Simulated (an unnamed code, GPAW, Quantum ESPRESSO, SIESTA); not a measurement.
# One structure in several programs: RbMg6Zr (P1, 8 atoms in the cell)

Self-consistent single point, at a second geometry (atoms moved at random). First geometry:

```
CELL_PARAMETERS angstrom
      5.25008     0.00000     0.00000
      0.00000     3.42191     5.82810
      0.00000    -3.42191     5.82810
ATOMIC_POSITIONS crystal
  Rb 0.50000 0.58578 0.58578
  Mg 0.00000 0.93877 0.40149
  Mg 0.00000 0.40149 0.93877
  Mg 0.00000 0.40094 0.40094
  Mg 0.50000 0.60530 0.07648
  Mg 0.50000 0.07648 0.60530
  Mg 0.50000 0.07528 0.07528
  Zr 0.00000 0.91594 0.91594
```

Second geometry:
```xyz
8
Lattice="5.2501 0.0000 0.0000 0.0000 3.4219 5.8281 0.0000 -3.4219 5.8281" Properties=species:S:1:pos:R:3 pbc="T T T"
Rb     2.6457    -0.0024     6.8418
Mg     0.0296     1.7999     7.8248
Mg    -0.0399    -1.7635     7.8416
Mg     0.0221    -0.0240     4.6820
Mg     2.6105     1.7741     3.9787
Mg     2.6529    -1.7577     3.9565
Mg     2.6090    -0.0247     0.8601
Zr    -0.0297    -0.0017    10.6391
```

Shared settings, as the unnamed code writes them: kpoints.mp_grid.grid = 4 3 3; scf.occupations.method = fermi_dirac; scf.occupations.width = 0.0073 Ry. Potentials and cutoffs stand in the table.

| code | model | ΔF from the first geometry (meV/atom) | pressure (GPa) | largest force (eV/Å) | cutoff |
|---|---|---|---|---|---|
| SIESTA | GGA PBEsol, numerical atomic orbitals TZP, PseudoDojo PBEsol standard norm-conserving potentials (rewritten from UPF to PSML) | 3.1 | -0.45 | 0.333 | grid 400 Ry |
| GPAW | PBEsol, GPAW PAW datasets PBEsol (made by gpaw-setup) | 3.5 | -1.21 | 0.223 | 850 eV |
| Quantum ESPRESSO | PBEsol, PseudoDojo standard norm-conserving (PBESOL) pseudopotentials | 3.5 | -1.19 | 0.223 | 85 Ry |
| unnamed code | PBEsol, PAW files made with PBE | 3.5 | -1.21 | 0.221 | 30.9 Ry |

Size of the force on each atom (eV/Å): Sizes of forces hide their directions.

```json
[
 {"code": "SIESTA", "Rb1": "0.102", "Mg2": "0.219", "Mg3": "0.333", "Mg4": "0.139", "Mg5": "0.208", "Mg6": "0.136", "Mg7": "0.256", "Zr8": "0.214"},
 {"code": "GPAW", "Rb1": "0.073", "Mg2": "0.145", "Mg3": "0.223", "Mg4": "0.081", "Mg5": "0.116", "Mg6": "0.164", "Mg7": "0.091", "Zr8": "0.185"},
 {"code": "Quantum ESPRESSO", "Rb1": "0.073", "Mg2": "0.142", "Mg3": "0.223", "Mg4": "0.087", "Mg5": "0.119", "Mg6": "0.169", "Mg7": "0.087", "Zr8": "0.186"},
 {"code": "unnamed code", "Rb1": "0.074", "Mg2": "0.143", "Mg3": "0.221", "Mg4": "0.082", "Mg5": "0.115", "Mg6": "0.164", "Mg7": "0.091", "Zr8": "0.186"}
]
```

The spread over the programs that give each value: ΔF from the first geometry within 0.4 meV/atom; pressure within 0.76 GPa; largest force within 0.112 eV/Å.

SIESTA uses small atom-centred bases, whose incompleteness enters pressures, forces and empty levels differently from a plane-wave cutoff. The unnamed code's pressure is given at a fixed set of plane waves, as the other plane-wave codes print theirs. In the force vectors, SIESTA (by 0.263) lies more than 0.08 eV/Å from the median of the plane-wave programs. That is as large as the forces themselves. Its real-space grid (400 Ry) may cause this as well as its basis, and neither was varied here, so its forces shouldn't be taken as converged.

The starting cell comes from a database of computed structures (which also holds hypothetical and non-ambient phases and stackings), without a prior relaxation at this level. For this run, on top of that: atoms moved at random.

Left out of this page: CP2K (unsound by tests on forces, stress, charge or solver warnings).

Keys are those of the unnamed code.
